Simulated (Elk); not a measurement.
A self-consistent single point of AlCo (P1, 2 atoms in the cell) with Elk.

Method of the run: PBE, all-electron FP-LAPW, Elk's shipped species files, default APW+lo basis in Elk 10.2.4.

The change in words: atoms moved at random. Reference geometry:
```xyz
2
Lattice="2.7952 0.0000 0.0000 0.0000 2.7952 0.0000 0.0000 0.0000 2.7952" Properties=species:S:1:pos:R:3 pbc="T T T"
Al     0.0000     0.0000     0.0000
Co     1.3976     1.3976     1.3976
```

Reference input (self-consistent single point, DFT, PBE, all-electron FP-LAPW, Elk's shipped species files, default APW+lo basis): xctype = 20; rgkmax = 7; stype = 0; swidth = 0.00999582 Ha; ngridk = 9 9 9; rmtscf = 0.93. This run's input differs from it in these lines:

```diff
@@ -30,6 +30,6 @@
   1   : natoms; atposl, bfcmt below
-  0.0000000000  0.0000000000  0.0000000000    0.0 0.0 0.0
+  -0.0045510000  -0.0024990000  -0.0049910000    0.0 0.0 0.0
   'Co.in'   : spfname
   1   : natoms; atposl, bfcmt below
-  0.5000000000  0.5000000000  0.5000000000    0.0 0.0 0.0
+  0.5045510000  0.5024990000  0.5049910000    0.0 0.0 0.0
```

Output (repeated stretches shortened):

```
│ Self-consistent loop started │
│ Loop number : 1 │
 total energy                :     -1642.87852872
│ Loop number : 2 │
 total energy                :     -1642.58634478
RMS change in Kohn-Sham potential (target) :   0.6335299419     (  0.1000000000E-05)
Absolute change in total energy (target)   :   0.2921839472     (  0.1000000000E-03)
│ Loop number : 3 │
 total energy                :     -1643.25259134
RMS change in Kohn-Sham potential (target) :   0.6297051475     (  0.1000000000E-05)
Absolute change in total energy (target)   :   0.5932005776     (  0.1000000000E-03)
│ Loop number : 4 │
   [... lines left out ...]
Absolute change in total energy (target)   :   0.2993680407E-03 (  0.1000000000E-03)
│ Loop number : 14 │
 total energy                :     -1636.42972331
RMS change in Kohn-Sham potential (target) :   0.2330812909E-05 (  0.1000000000E-05)
Absolute change in total energy (target)   :   0.7660793017E-05 (  0.1000000000E-03)
│ Loop number : 15 │
 total energy                :     -1636.42966409
RMS change in Kohn-Sham potential (target) :   0.3219574475E-06 (  0.1000000000E-05)
Absolute change in total energy (target)   :   0.5730358657E-04 (  0.1000000000E-03)
Convergence targets achieved

│ Loop number : 16 │

Energies :
 Fermi                       :     0.376177340280
 total energy                :     -1636.42965705

Density of states at Fermi energy :    18.25922973
 (states/Hartree/unit cell)

Estimated indirect band gap :   0.2902466545E-02
 from k-point    330 to k-point    689
Estimated direct band gap   :   0.2747338163E-01
 at k-point    364

Charges :
 core                        :    16.00000000
 valence                     :    24.00000000
 interstitial                :    2.752808473
 muffin-tins (core leakage)
  species :    1 (Al)
   atom    1                 :    11.14015722     (  0.1090352615E-02)
  species :    2 (Co)
   atom    1                 :    26.10703431     (  0.1183228658E-02)
 total in muffin-tins        :    37.24719153
 total calculated charge     :    39.99020388
 total charge                :    40.00000000
 error                       :   0.9796124241E-02

│ Self-consistent loop stopped │
```

The run converged in 16 iterations. The count includes the last loop, which Elk runs after its targets are met. Against the reference run the total energy rises by 3.8 meV/atom.

The starting cell comes from a database of computed structures (which also holds hypothetical and non-ambient phases and stackings), without a prior relaxation at this level. Its lattice was rescaled by a random factor within 2.5 % of one. For this run, on top of that: atoms moved at random. Spin polarisation is off. Values depend on the basis (sphere radii, cutoffs, local orbitals), which need not be converged. The log's line on a gap gives a spacing of levels on this mesh, which the program prints for metals too.

Cost on one core of a shared machine: roughly 50 s.
